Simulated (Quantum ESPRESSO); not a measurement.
Output of a Quantum ESPRESSO run (abridged):

```
     Message from routine setup:
     using ibrav=0 with symmetry is DISCOURAGED, use correct ibrav instead
     G-vector sticks info
     --------------------
     sticks:   dense  smooth     PW     G-vecs:    dense   smooth      PW
     Sum        1461    1169    411                25487    18217    3775

     bravais-lattice index     =            0
     lattice parameter (alat)  =       9.5832  a.u.
     unit-cell volume          =     532.0065 (a.u.)^3
     number of atoms/cell      =            7
     number of atomic types    =            3
     number of electrons       =        48.00
     number of Kohn-Sham states=           29
     kinetic-energy cutoff     =      40.0000  Ry
     charge density cutoff     =     200.0000  Ry
     scf convergence threshold =      1.0E-10
     mixing beta               =       0.5000
     number of iterations used =            8  plain     mixing
     Exchange-correlation= SLA  PW   PSX  PSC
                           (   1   4  10   8   0   0   0)

     crystal axes: (cart. coord. in units of alat)
               a(1) = (  -0.349326   0.603705   0.716597 )
               a(2) = (   0.349326  -0.603705   0.716597 )
               a(3) = (   0.349326   0.603705  -0.716597 )

     reciprocal axes: (cart. coord. in units 2 pi/alat)
               b(1) = (  0.000000  0.828220  0.697742 )
               b(2) = (  1.431326  0.000000  0.697742 )
               b(3) = (  1.431326  0.828220  0.000000 )

     ./mg_pbesol_v1.4.uspp.F.UPF
     Pseudo is Ultrasoft, Zval = 10.0
     Using radial grid of  821 points,  7 beta functions with:
     Q(r) pseudized with  8 coefficients,  rinner =    1.200   1.200   1.200
                                                       1.200   1.200

     ./al_pbesol_v1.uspp.F.UPF
     Pseudo is Ultrasoft + core correction, Zval =  3.0
     Using radial grid of  893 points,  3 beta functions with:
     Q(r) pseudized with  8 coefficients,  rinner =    0.900   0.900   0.900
                                                       0.900   0.900

     ./f_pbesol_v1.4.uspp.F.UPF
     Pseudo is Ultrasoft, Zval =  7.0
     Using radial grid of  799 points,  4 beta functions with:
     Q(r) pseudized with  8 coefficients,  rinner =    0.950   0.950   0.950

     atomic species   valence    mass     pseudopotential
     Mg               10.00    24.30500     Mg( 1.00)
     Al                3.00    26.98150     Al( 1.00)
     F                 7.00    18.99840     F ( 1.00)

      8 Sym. Ops., with inversion, found

   Cartesian axes

     site n.     atom                  positions (alat units)
         1        Mg     tau(   1) = (   0.0000000   0.0000000   0.0000000  )
         2        Al     tau(   2) = (   0.0000000   0.0000000   0.7165973  )
         3        F      tau(   3) = (   0.0000000   0.0000000   0.3726306  )
         4        F      tau(   4) = (   0.0000000   0.0000000   1.0605641  )
         5        F      tau(   5) = (   0.0000000   0.6037047   0.0000000  )
         6        F      tau(   6) = (   0.3493264   0.2535560   0.0000000  )
         7        F      tau(   7) = (  -0.0000000   0.3501487   0.7165973  )

     number of k points=    95  Methfessel-Paxton smearing, width (Ry)=  0.0100
                       cart. coord. in units 2pi/alat
        k(    1) = (   0.0000000   0.0000000   0.0000000), wk =   0.0039062
        k(    2) = (   0.1789158   0.1035274   0.0000000), wk =   0.0156250
        k(    3) = (   0.3578315   0.2070549   0.0000000), wk =   0.0156250
   [... 92 lines left out ...]

     Dense  grid:    25487 G-vectors     FFT dimensions: (  45,  45,  45)

     Smooth grid:    18217 G-vectors     FFT dimensions: (  40,  40,  40)

     Initial potential from superposition of free atoms

     starting charge      47.6974, renormalised to      48.0000

     Self-consistent Calculation

     iteration #  1     ecut=    40.00 Ry     beta= 0.50
     Davidson diagonalization with overlap
     ethr =  1.00E-02,  avg # of iterations =  5.6

     total energy              =    -375.19403700 Ry
     estimated scf accuracy    <       0.55082407 Ry

     iteration #  2     ecut=    40.00 Ry     beta= 0.50
     Davidson diagonalization with overlap
     ethr =  1.15E-03,  avg # of iterations =  2.1

     total energy              =    -375.34158763 Ry
     estimated scf accuracy    <       0.06134264 Ry

     iteration #  3     ecut=    40.00 Ry     beta= 0.50
     Davidson diagonalization with overlap
     ethr =  1.28E-04,  avg # of iterations =  3.2

     total energy              =    -375.34975068 Ry
     estimated scf accuracy    <       0.00608093 Ry

   [... 6 blocks of this kind left out ...]

     iteration # 10     ecut=    40.00 Ry     beta= 0.50
     Davidson diagonalization with overlap
     ethr =  1.46E-11,  avg # of iterations =  2.0

     total energy              =    -375.35018510 Ry
     estimated scf accuracy    <          9.3E-10 Ry

     iteration # 11     ecut=    40.00 Ry     beta= 0.50
     Davidson diagonalization with overlap
     ethr =  1.94E-12,  avg # of iterations =  2.0

     End of self-consistent calculation

          k = 0.0000 0.0000 0.0000 (  2305 PWs)   bands (ev):

   -69.9798 -36.9847 -36.9311 -36.9216 -20.4149 -19.0923 -19.0276 -18.7654
   -18.5122  -3.5658  -3.4737  -2.6061  -1.9941  -1.4515  -0.8218  -0.5899
    -0.5217  -0.1803  -0.1371   0.2075   0.5569   0.8064   0.8556   1.3941
     8.2808  13.0541  15.0445  15.1493  15.4165

          k = 0.1789 0.1035 0.0000 (  2279 PWs)   bands (ev):

   -69.9797 -36.9844 -36.9323 -36.9215 -20.3504 -19.1598 -18.9987 -18.7650
   -18.5225  -4.1057  -2.8345  -2.5294  -2.0361  -1.3932  -0.9570  -0.8701
    -0.5783  -0.4715   0.0977   0.4686   0.6088   0.6295   0.8171   1.3472
     8.7281  13.1267  14.6065  15.3237  15.6264

   [... 93 blocks of this kind left out ...]

     the Fermi energy is     6.4220 ev

!    total energy              =    -375.35018510 Ry
     estimated scf accuracy    <          6.8E-11 Ry
     smearing contrib. (-TS)   =       0.00000000 Ry
     internal energy E=F+TS    =    -375.35018510 Ry

     The total energy is F=E-TS. E is the sum of the following terms:
     one-electron contribution =    -226.38514703 Ry
     hartree contribution      =     134.47249353 Ry
     xc contribution           =     -67.57290828 Ry
     ewald contribution        =    -215.86462331 Ry

     convergence has been achieved in  11 iterations

     Forces acting on atoms (cartesian axes, Ry/au):

     atom    1 type  1   force =     0.00000000    0.00000000    0.00000000
     atom    2 type  2   force =     0.00000000    0.00000000    0.00000000
     atom    3 type  3   force =     0.00000000   -0.00000000   -0.03637783
     atom    4 type  3   force =     0.00000000    0.00000000    0.03637783
     atom    5 type  3   force =     0.00000000    0.00000000   -0.00000000
     atom    6 type  3   force =     0.00000000   -0.04593535    0.00000000
     atom    7 type  3   force =     0.00000000    0.04593535   -0.00000000

     Total force =     0.082866     Total SCF correction =     0.000035

          total   stress  (Ry/bohr**3)                   (kbar)     P=       39.08
   0.00003891  -0.00000000  -0.00000000            5.72       -0.00       -0.00
   0.00000000   0.00032336  -0.00000000            0.00       47.57       -0.00
  -0.00000000  -0.00000000   0.00043469           -0.00       -0.00       63.95

   JOB DONE.
```

**Question.** Write an input that gives this output.

**Answer.** Other spellings and defaults could give the same log, and not every line can be read from it. The input that was run (DFT, PBEsol, plane waves, GBRV 1.5 ultrasoft (PBESOL) pseudopotentials):

```fortran
&CONTROL
 calculation = 'scf'
 prefix = 'MgAlF5'
 outdir = './out'
 pseudo_dir = './'
 tprnfor = .true.
 tstress = .true.
/
&SYSTEM
 ibrav = 0
 nat = 7
 ntyp = 3
 ecutwfc = 40
 ecutrho = 200
 occupations = 'smearing'
 smearing = 'methfessel-paxton'
 degauss = 0.0099958
/
&ELECTRONS
 conv_thr = 1.0d-10
 mixing_beta = 0.5
/
ATOMIC_SPECIES
Mg    24.3050  mg_pbesol_v1.4.uspp.F.UPF
Al    26.9815  al_pbesol_v1.uspp.F.UPF
F     18.9984  f_pbesol_v1.4.uspp.F.UPF
CELL_PARAMETERS {bohr}
  -3.347649830     5.785396530     6.867264737
   3.347649830    -5.785396530     6.867264737
   3.347649830     5.785396530    -6.867264737
ATOMIC_POSITIONS {crystal}
Mg    0.000000000    0.000000000    0.000000000
Al    0.500000000    0.500000000    0.000000000
F     0.260000000    0.260000000    0.000000000
F     0.740000000    0.740000000    0.000000000
F     0.500000000    0.000000000    0.500000000
F     0.210000000    0.500000000    0.710000000
F     0.790000000    0.500000000    0.290000000
K_POINTS {automatic}
8 8 8  0 0 0
```

The starting cell comes from a database of published, mostly measured structures (it also holds non-ambient and calculated ones), without a prior relaxation at this level. With a pressure of about 4 GPa the cell is away from its equilibrium volume at this level. Forces in this geometry exceed 1 eV/Å.
